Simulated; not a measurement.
# Input and output of a self-consistent single point for Li2Ga (Cmcm, 6 atoms in the cell) (unnamed code)

Level of theory: LDA (PW92), PAW files made with PBE (plane waves; the unnamed code).

The input file:

Unnamed-code input:
```yaml
crystal:
  lattice:
    - [2.211889, -4.604115, 0.000000]
    - [2.211889, 4.604115, 0.000000]
    - [0.000000, 0.000000, 4.248818]
  atoms:
    - { symbol: Li, position_ang: [2.211889, 0.754246, 1.062204] }
    - { symbol: Li, position_ang: [2.211889, -0.754246, 3.186613] }
    - { symbol: Li, position_ang: [2.211889, 2.389075, 3.186613] }
    - { symbol: Li, position_ang: [2.211889, -2.389075, 1.062204] }
    - { symbol: Ga, position_ang: [2.211889, 3.891122, 1.062204] }
    - { symbol: Ga, position_ang: [2.211889, -3.891122, 3.186613] }
basis:
  ecutwfc: 420.0
kpoints:
  mp_grid: { grid: [6, 6, 5] }
hamiltonian:
  xc: lda
  pseudopotentials: { paw: { folder: ./paw }, kind: paw }
scf:
  occupations: { method: fermi_dirac, width: 0.1 }
output:
  forces: true
  eigenvalues: true
  stress: true
```

The program printed (abridged):

```
WARN dft: RAYON_NUM_THREADS=1 ignored (pool sized by the plan → 1); use --threads N
Pseudopotentials: kind: paw
Pseudopotential: Li, paw, valence charge 3
Pseudopotential: Ga, paw, valence charge 13
Crystal: 6 atoms, lattice volume = 86.538 Å³
Basis set: ecut = 420 eV, 1719 PW (Γ)
Bands: 25, of which v1, the nominal top of the filled ones, is band 19 counted from 1 (18 counted from 0)
Symmetry: 8 space group operations
Space group: Cmcm (ITA 63), of the structure as read, at distance tolerance 4.4e-5 Å
k-points: 39 of 180
PAW frozen core: Ga, regenerated for the run's functional, and the local potential with it
Initial density: superposition of atomic densities (chi_scale 0.1, normalization cell, long waves kept (reshape's long-wave potential 0.00 eV rms))
Initial wavefunctions: pseudopotential atomic-orbital guess
Eigensolver: davidson
Functional: x = slater, c = lda
SCF iter   1: F=—  HF=-8223.031027 eV  |F-HF|=—  |Δ(HF+E_count)|=         —  Δρ=3.20e-2  dr2=1.31e0  ethr=3.10e-3  ⟨swp⟩=5.7  Hψ=4046  notcnv=0  defer=2
all-band conjugate gradients solve this SCF's bands
preconditioner: auto → Kerker (q_TF=auto, 2.379 Å⁻¹)
SCF iter   2: F=—  HF=-8222.667514 eV  |F-HF|=—  |Δ(HF+E_count)|=   3.64e-1  Δρ=2.02e-2  dr2=2.88e-1  ethr=3.10e-3  ⟨swp⟩=2.1  Hψ=2100  notcnv=0  defer=8
SCF iter   3: F=—  HF=-8222.601355 eV  |F-HF|=—  |Δ(HF+E_count)|=   6.62e-2  Δρ=9.23e-3  dr2=1.02e-1  ethr=7.57e-4  ⟨swp⟩=2.0  Hψ=1752  notcnv=0  defer=8
SCF iter   4: F=—  HF=-8222.579323 eV  |F-HF|=—  |Δ(HF+E_count)|=   2.20e-2  Δρ=1.48e-3  dr2=1.30e-3  ethr=2.67e-4  ⟨swp⟩=2.1  Hψ=1782  notcnv=0  defer=8
SCF iter   5: F=—  HF=-8222.579911 eV  |F-HF|=—  |Δ(HF+E_count)|=   5.88e-4  Δρ=4.41e-4  dr2=1.57e-4  ethr=3.43e-6  ⟨swp⟩=2.0  Hψ=1623  notcnv=0  defer=8
SCF iter   6: F=—  HF=-8222.579860 eV  |F-HF|=—  |Δ(HF+E_count)|=   5.19e-5  Δρ=1.21e-4  dr2=1.22e-5  ethr=4.14e-7  ⟨swp⟩=2.0  Hψ=1551  notcnv=0  defer=8
SCF iter   7: F=—  HF=-8222.579858 eV  |F-HF|=—  |Δ(HF+E_count)|=   1.77e-6  Δρ=3.63e-5  dr2=2.64e-6  ethr=3.20e-8  ⟨swp⟩=1.7  Hψ=1092  notcnv=0  defer=8
SCF iter   8: F=-8222.579857 eV  HF=-8222.579857 eV  |F-HF|=2.86e-8  |Δ(HF+E_count)|=   7.77e-7  Δρ=9.67e-6  dr2=8.22e-8  ethr=2.63e-10  ⟨swp⟩=4.2  Hψ=3884  notcnv=0
SCF 1 converged in 8 iterations: F = -8222.579857 eV  dr2 = 8.22e-8
SCF converged after 8 iterations
Free energy (F): -8222.579857 eV
Harris-Foulkes:  -8222.579857 eV  (|F-HF|=2.86e-8)
Internal energy: -8222.529213 eV  (E = F + TS)
E sigma→0 (E₀):  -8222.554535 eV
Entropy (-TS):   -0.050644 eV (-8.441 meV/atom)
Fermi energy:    5.437747 eV
--- Per-component energies (eV) ---
  E_band       = -475.815308
  E_kinetic    = 293.203129
  E_local      = -3793.386995  (includes V_loc(G=0)·N_el)
  E_nonlocal   = -263.704071
  E_hartree    = 2162.237415
  E_xc         = -163.651741
  E_vxc        = -161.554831  (∫ρ·V_xc dr)
  E_paw        = -3911.256257  (= ΣΔE_a)
  E_vpaw       = -874.839318  (= ΣTr[D̂ρ^β])
  E_aug_tail   = 0.000589  (compensation charges beyond the density's cutoff)
  E_ewald      = -2549.428246
  E_core_change = 3.456963  (= ΣΔE_core)
  E_smearing   = -0.050644  (= −TS)
  E_closure    = -0.000000  (closes the sum)
  Σ components = -8222.579857   (vs F -8222.579857, Δ=0.00e0)
--- Forces (eV/Å), atoms counted from 1 ---
  atom   1  Li     0.00000000     0.14911469     0.00000000
  atom   2  Li     0.00000000    -0.14911469     0.00000000
  atom   3  Li     0.00000000     0.00663745     0.00000000
  atom   4  Li     0.00000000    -0.00663745     0.00000000
  atom   5  Ga     0.00000000    -0.10704513     0.00000000
  atom   6  Ga     0.00000000     0.10704513     0.00000000
  max |Σ_I F_I| component: 1.39e-17 eV/Å
--- Stress (GPa, compression-positive) ---
       -1.064157       0.000000       0.000000
        0.000000       0.001639       0.000000
        0.000000       0.000000      -0.956325
  P = ⅓ Tr σ = -0.6729 GPa (-6.729 kbar)
  The stress holds the Pulay correction. Without it, at fixed plane waves, as pw.x and ABINIT print it: P = -0.6841 GPa
--- Band table (eV; the first three rows and the last of 39) ---
  k-point 0: bands = ["-39.7134", "-39.6726", "-39.4105", "-39.3994", "-9.2250", "-9.1579", "-9.1236", "-9.0957", "-9.0490", "-8.9937", "-8.9342", "-8.9063", "-8.9060", "-8.8451", "-3.0621", "2.4926", "3.9866", "4.5709", "4.9516", "6.4936", [...]
  k-point 1: bands = ["-39.7093", "-39.6762", "-39.4096", "-39.4006", "-9.2419", "-9.1639", "-9.1029", "-9.0750", "-9.0617", "-8.9753", "-8.9568", "-8.9253", "-8.9082", "-8.8180", "-2.7666", "1.3597", "4.1343", "4.7137", "5.2955", "6.7889", [...]
  k-point 2: bands = ["-39.6987", "-39.6860", "-39.4071", "-39.4037", "-9.2331", "-9.1931", "-9.1046", "-9.0875", "-9.0267", "-9.0050", "-8.9430", "-8.9188", "-8.8802", "-8.8255", "-1.8821", "-0.4433", "4.7052", "4.9952", "6.2873", "7.0600", [...]
  k-point 38: bands = ["-39.6973", "-39.6867", "-39.4075", "-39.4039", "-9.2318", "-9.1944", "-9.0978", "-9.0818", "-9.0234", "-9.0019", "-8.9462", "-8.9241", "-8.8819", "-8.8302", "-1.4715", "-0.2205", "2.3798", "3.3015", "5.1480", "6.8106", [...]
```

The run converged in 8 iterations.

The starting cell comes from a database of computed structures (which also holds hypothetical and non-ambient phases and stackings), without a prior relaxation at this level. Its lattice was rescaled by a random factor within 2.5 % of one. The unnamed code's pressure includes its estimate of the finite-basis (Pulay) stress.
